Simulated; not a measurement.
Band offsets of HgTe less CdTe at a (001) junction, both in the zinc blende type on the lattice of InSb strained by -2 %, plain interfaces, from a 6/6 superlattice relaxed at PBE. Every level ran on that geometry; hybrids on coarser meshes.

Methods: PBE (plane waves to 420 eV, PAW); HSE06 (plane waves to 420 eV, PAW); HSE06 with spin-orbit coupling (plane waves to 420 eV, PAW). Geometries and values that name no level are of the first. Values not marked SOC have no spin–orbit coupling. Its k-point mesh 7×7×1, Fermi–Dirac width 0.01 eV. HSE06 ran on meshes of its own (4×4×3, 4×4×1); its edges and gaps are taken over the mesh and over extra points off it, mostly where PBE has its edges.

| level | valence offset (eV) | conduction offset (eV) | alignment |
|---|---|---|---|
| HSE06 | +0.54 | – | – |
| HSE06+SOC | +0.54 | – | – |

### Question
Why is there no PBE row?

### Answer
PBE leaves no gap, or almost none, in a layer or in the superlattice, so band counts don't tell its edges and its line-up can't be trusted. A missing gap in HgTe isn't in itself a failure of PBE: unstrained bulk HgTe is a semimetal with inverted bands.
